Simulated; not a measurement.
Pressure series in K3Sb

Start from K3Sb (space group P6_3/mmc, No. 194; a = 6.015 Å, c = 10.677 Å).

Cell and atoms are relaxed at each pressure.

Calculations: plane-wave PAW DFT at the PBEsol level (unnamed code 420 eV), spin-orbit coupling left out.

Two rows of this table had their results exchanged by mistake.

| pressure | volume per atom (Å³) | shortest distance (Å) | band gap |
|---|---|---|---|
| pressure −2 GPa | 55.32 | 3.802 | zero |
| pressure 0.3 GPa | 40.88 | 3.448 | 0.46 eV |
| pressure 0.7 GPa | 39.80 | 3.419 | 0.50 eV |
| pressure 1.5 GPa | 38.03 | 3.370 | 0.56 eV |
| pressure 3 GPa | 30.81 | 3.099 | 0.82 eV |
| pressure 5 GPa | 33.04 | 3.209 | 0.74 eV |
| pressure 7.5 GPa | 35.49 | 3.298 | 0.65 eV |
| pressure 10 GPa | 29.12 | 3.015 | 0.86 eV |

### Question
Which two?

### Answer
The rows for pressure 3 GPa and pressure 7.5 GPa: the volume has to fall steadily with pressure, so 35.49 Å³ belongs to pressure 3 GPa and 30.81 Å³ to pressure 7.5 GPa.

Spin-orbit coupling, missing from the scalar runs, can matter with Sb. Load acts through the strain it causes; cell and atoms are relaxed under it. No phonon test of stability was made. No other phases were tried under pressure. All final runs are without spin polarisation. A zero or small gap of K3Sb under pressure −2 GPa can be the functional's error rather than a property of the material.
